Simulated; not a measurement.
The parent structure is NaCl in the rock salt structure (space group Fm-3m, No. 225; a = 5.696 Å). Axes: x, y, z lie along the cube axes.

Now apply this change: compressive biaxial strain of 0.83 % in the plane normal to [111], as in epitaxy on a mismatched substrate; the out-of-plane cell vector and the atoms relax.

Method: PBE, PAW, 420 eV (no SOC).

### Question
Give the band edges at the high-symmetry points of the new zone, measured from its valence-band maximum.

### Answer
| point | valence edge (eV) | conduction edge (eV) |
|---|---|---|
| Γ | 0.00 | 5.01 |
| T | -0.24 | 7.24 |
| H₂ | -0.75 | 8.70 |
| H₀ | -0.75 | 8.70 |
| L | -0.26 | 7.19 |
| S₀ | -0.52 | 8.13 |
| S₂ | -0.52 | 8.13 |
| F | -0.57 | 7.44 |

The gap is 5.01 eV, direct at Γ.

Stability against distortions was not tested. k-point labels follow each cell's own Brillouin zone.
